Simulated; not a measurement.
Starting geometry of a relaxation of a model of amorphous Ge24S48, as a machine-learned potential (CHGNet) left it. It is a model cell: composition and starting density were chosen by hand, and all elements were melted together.

```yaml
crystal:
  lattice:
    - [12.55779, 0.00000, 0.00000]
    - [0.00000, 12.55779, 0.00000]
    - [0.00000, 0.00000, 12.55779]
  atoms:
    - { symbol: Ge, position: [0.39940, 0.99327, 0.49729] }
    - { symbol: Ge, position: [0.19016, 0.15770, 0.58989] }
    - { symbol: Ge, position: [0.02830, 0.38742, 0.58774] }
    - { symbol: Ge, position: [0.19889, 0.50016, 0.69872] }
    - { symbol: Ge, position: [0.16681, 0.78068, 0.61604] }
    - { symbol: Ge, position: [0.07962, 0.89733, 0.14883] }
    - { symbol: Ge, position: [0.45376, 0.06476, 0.93361] }
    - { symbol: Ge, position: [0.01506, 0.86969, 0.45830] }
    - { symbol: Ge, position: [0.66059, 0.90689, 0.85578] }
    - { symbol: Ge, position: [0.70878, 0.17320, 0.87711] }
    - { symbol: Ge, position: [0.88736, 0.28562, 0.07547] }
    - { symbol: Ge, position: [0.82611, 0.94292, 0.28793] }
    - { symbol: Ge, position: [0.78135, 0.48639, 0.86273] }
    - { symbol: Ge, position: [0.64848, 0.08681, 0.60767] }
    - { symbol: Ge, position: [0.69607, 0.65473, 0.64828] }
    - { symbol: Ge, position: [0.35496, 0.75696, 0.19136] }
    - { symbol: Ge, position: [0.46802, 0.48995, 0.80734] }
    - { symbol: Ge, position: [0.23265, 0.44705, 0.16230] }
    - { symbol: Ge, position: [0.39239, 0.30293, 0.07868] }
    - { symbol: Ge, position: [0.42985, 0.59418, 0.01894] }
    - { symbol: Ge, position: [0.94449, 0.45296, 0.21563] }
    - { symbol: Ge, position: [0.88837, 0.72006, 0.24526] }
    - { symbol: Ge, position: [0.41563, 0.75020, 0.46633] }
    - { symbol: Ge, position: [0.17298, 0.01501, 0.96856] }
    - { symbol: S, position: [0.76910, 0.76028, 0.84950] }
    - { symbol: S, position: [0.48590, 0.60807, 0.55021] }
    - { symbol: S, position: [0.87670, 0.60105, 0.63164] }
    - { symbol: S, position: [0.96967, 0.12767, 0.05583] }
    - { symbol: S, position: [0.51658, 0.67452, 0.14857] }
    - { symbol: S, position: [0.71212, 0.06837, 0.34311] }
    - { symbol: S, position: [0.05550, 0.92544, 0.62465] }
    - { symbol: S, position: [0.87177, 0.29323, 0.25245] }
    - { symbol: S, position: [0.84243, 0.19269, 0.75870] }
    - { symbol: S, position: [0.06400, 0.15343, 0.92410] }
    - { symbol: S, position: [0.05206, 0.88095, 0.97236] }
    - { symbol: S, position: [0.02547, 0.21725, 0.53213] }
    - { symbol: S, position: [0.80660, 0.56450, 0.25539] }
    - { symbol: S, position: [0.75716, 0.02157, 0.95386] }
    - { symbol: S, position: [0.79838, 0.84014, 0.14656] }
    - { symbol: S, position: [0.30049, 0.03096, 0.84421] }
    - { symbol: S, position: [0.34113, 0.38905, 0.73998] }
    - { symbol: S, position: [0.05587, 0.41044, 0.76244] }
    - { symbol: S, position: [0.25433, 0.60320, 0.06658] }
    - { symbol: S, position: [0.00467, 0.98873, 0.30439] }
    - { symbol: S, position: [0.10201, 0.71482, 0.46577] }
    - { symbol: S, position: [0.78263, 0.04919, 0.49366] }
    - { symbol: S, position: [0.62980, 0.62283, 0.47231] }
    - { symbol: S, position: [0.22269, 0.32348, 0.03225] }
    - { symbol: S, position: [0.63452, 0.47611, 0.73230] }
    - { symbol: S, position: [0.10728, 0.46314, 0.28819] }
    - { symbol: S, position: [0.34690, 0.84508, 0.61185] }
    - { symbol: S, position: [0.24497, 0.05645, 0.44133] }
    - { symbol: S, position: [0.84501, 0.80406, 0.41267] }
    - { symbol: S, position: [0.53694, 0.18383, 0.82819] }
    - { symbol: S, position: [0.72771, 0.31693, 0.99165] }
    - { symbol: S, position: [0.46659, 0.14246, 0.09666] }
    - { symbol: S, position: [0.50283, 0.42757, 0.98338] }
    - { symbol: S, position: [0.50532, 0.88851, 0.39763] }
    - { symbol: S, position: [0.31925, 0.66570, 0.34600] }
    - { symbol: S, position: [0.18177, 0.46046, 0.52702] }
    - { symbol: S, position: [0.87469, 0.46722, 0.53793] }
    - { symbol: S, position: [0.23108, 0.99316, 0.13901] }
    - { symbol: S, position: [0.51620, 0.89841, 0.95874] }
    - { symbol: S, position: [0.71293, 0.64188, 0.94848] }
    - { symbol: S, position: [0.72515, 0.24524, 0.65500] }
    - { symbol: S, position: [0.43541, 0.65711, 0.85167] }
    - { symbol: S, position: [0.17569, 0.67135, 0.75708] }
    - { symbol: S, position: [0.96847, 0.44286, 0.03763] }
    - { symbol: S, position: [0.61619, 0.92625, 0.68302] }
    - { symbol: S, position: [0.06324, 0.72855, 0.20676] }
    - { symbol: S, position: [0.48760, 0.14024, 0.54878] }
    - { symbol: S, position: [0.38687, 0.39043, 0.23569] }
```

All values below come from PBE, scalar-relativistic without spin-orbit coupling (plane waves to 420 eV, PAW). Sampling: one k-point at (1/4, 1/4, 1/4); Fermi-Dirac width 0.05 eV; no spin polarisation. The cell may change its shape at fixed volume.

Cut-offs for bonds: Ge-Ge 2.85 Å, Ge-S 2.76 Å, S-S 2.39 Å.

Task: What does the relaxation do?

Result: The energy falls by 82 meV/atom in 36 steps, and the largest force component goes from 1.39 to 0.023 eV/Å. Self-consistency was reached. Stress components of up to 0.8 GPa stay. Mean coordination at one set of cut-offs (metal atoms count anions alone where O, N, F or Cl are present): Ge 3.83 to 3.75, S 2.12 to 2.12.

Task: How do the atoms move (Å, apart from the cell's own change and a common shift)?

Result: 
```tsv
atom	dx	dy	dz
S35	1.67	-0.57	0.00
S46	-0.78	1.00	-0.89
S69	1.41	0.06	-0.23
S31	0.80	0.63	0.95
Ge8	-0.58	0.83	0.33
S26	0.44	-0.46	-0.84
S40	0.13	0.94	0.41
S63	0.11	-0.07	-0.88
S30	-0.57	-0.09	-0.63
S45	-0.12	0.80	0.26
S34	-0.29	-0.72	-0.15
S71	-0.29	-0.59	0.34
S27	-0.27	0.13	0.62
S25	0.55	0.00	0.41
S58	-0.43	-0.26	-0.44
S47	0.42	0.28	0.40
Ge15	-0.44	0.16	0.41
S37	0.38	-0.06	0.49
S61	-0.15	0.12	0.57
Ge23	-0.13	-0.47	-0.35
Ge16	-0.59	-0.04	0.10
S50	0.03	-0.59	0.09
Ge6	-0.32	-0.08	-0.45
S59	-0.38	-0.37	0.12
S44	-0.41	0.34	-0.04
Ge13	0.22	-0.04	-0.48
S51	0.09	-0.44	-0.26
S65	-0.20	-0.07	-0.45
Ge9	0.45	0.02	-0.21
S62	-0.38	0.26	0.16
S33	-0.26	-0.01	-0.41
S56	0.32	-0.30	-0.14
Ge5	0.00	0.43	0.14
S60	-0.29	0.27	0.18
Ge14	-0.05	-0.14	-0.40
S41	0.16	0.32	-0.24
Ge24	0.37	-0.06	0.19
Ge1	-0.22	-0.31	-0.15
S72	0.05	-0.39	-0.04
S29	-0.32	0.11	-0.10
S43	-0.19	-0.08	0.28
Ge22	0.14	0.06	0.31
S32	-0.20	0.00	-0.27
Ge3	-0.04	0.00	0.33
Ge7	0.27	0.09	-0.17
Ge2	0.00	-0.23	0.22
S64	0.20	-0.18	-0.17
S42	0.19	-0.10	0.22
S54	0.19	0.18	-0.15
Ge18	-0.01	-0.29	0.10
S66	-0.22	0.07	0.19
Ge19	0.06	-0.28	0.04
Ge20	-0.21	0.00	0.15
S70	0.05	-0.09	0.23
S36	-0.06	0.06	0.22
S67	-0.16	0.16	0.03
S48	0.07	-0.18	0.07
Ge10	0.15	0.12	-0.05
S53	-0.14	0.14	0.04
S68	0.16	0.09	0.07
Ge4	-0.11	0.15	0.07
Ge11	0.05	0.08	-0.17
S49	-0.15	-0.10	-0.03
Ge21	0.12	-0.14	-0.01
S57	-0.15	-0.09	0.05
Ge12	-0.13	0.10	-0.07
S39	0.00	-0.07	0.14
S38	0.13	-0.04	-0.07
S52	-0.12	0.05	-0.01
Ge17	-0.02	0.05	0.10
S28	-0.03	-0.10	-0.02
S55	0.02	0.00	-0.06
```
